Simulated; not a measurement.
A computed series for C: response to strain

The parent structure is C in the diamond structure (space group Fd-3m, No. 227; a = 3.572 Å). Axes: x, y, z lie along the cube axes.

Strains are applied to the cell and any free atomic positions relax; under biaxial strain the out-of-plane vector relaxes too.

Computed with PBE/PAW, no SOC.

```tsv
biaxial strain, plane normal [001], relaxed out of plane (%)	out-of-plane strain (%)
0	0.00
0.5	-0.12
1	-0.23
1.5	-0.35
2	?
2.5	-0.58
3	-0.69
```

Q: Fit ε⊥ = −νε + γε² (strains in %) to the rows shown and predict the withheld row.

A: Least squares on the printed values gives ν = 0.24 (the biaxial Poisson response) and γ = 0.002 (largest residual 0.00 %); this predicts -0.46 %, and the run gives -0.46 %, in agreement.

No phonon test of stability was made.
